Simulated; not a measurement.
A set of cells, compared by their density of states at the Fermi level.

Cell A: ZrB2 (P6/mmm), 3 atoms in the cell, k-point mesh 12×12×10 on the run's own vectors.
ZrB₂ is taken in the hexagonal space group P6/mmm (No. 191), Pearson symbol hP3. Conventional cell: a = b = 3.1706 Å, c = 3.5434 Å, α = β = 90.00°, γ = 120.00°. Zr on 1a is surrounded by 12 B at 2.548 Å. B on 2d sees 3 B at 1.831 Å and 6 Zr at 2.548 Å. (Neighbours: up to the widest gap in distance over summed covalent radii, below 1.35, at either atom; cation-cation and far metal-metal contacts left out.)

Cell B: NbB2 (P6/mmm), 3 atoms in the cell; spin state with PBE: run without spin, k-point mesh 12×12×10 on the run's own vectors.
```
NbB2
1.0
    3.10741     0.00000     0.00000
   -1.55370     2.69109     0.00000
    0.00000     0.00000     3.33031
Nb B
1 2
Direct
  0.00000   0.00000   0.00000
  0.33333   0.66667   0.50000
  0.66667   0.33333   0.50000
```

All numbers come from an electronic-structure code, plane waves with PAW, its PAW set soft_1, cutoff 500 eV. The structures are at rest with PBE; other levels are single points on them. Neutral cells; Fermi-Dirac smearing of at most 0.05 eV in the solids, energies taken to zero width. The lattices are those relaxed with PBE, so at other levels the solids can be strained. Spin-orbit coupling is left out. A dispersion term ran beside these levels; it doesn't touch the electrons. Both spins, broadened by a Gaussian of 0.2 eV on the run's mesh.

Question: What does r2SCAN give for the density of states at the Fermi level of each cell (states/eV per atom)?

Answer: 
```tsv
system	r2SCAN
A	0.10
B	0.31
```

With r2SCAN the value of B exceeds that of A by 0.21 states/eV per atom.
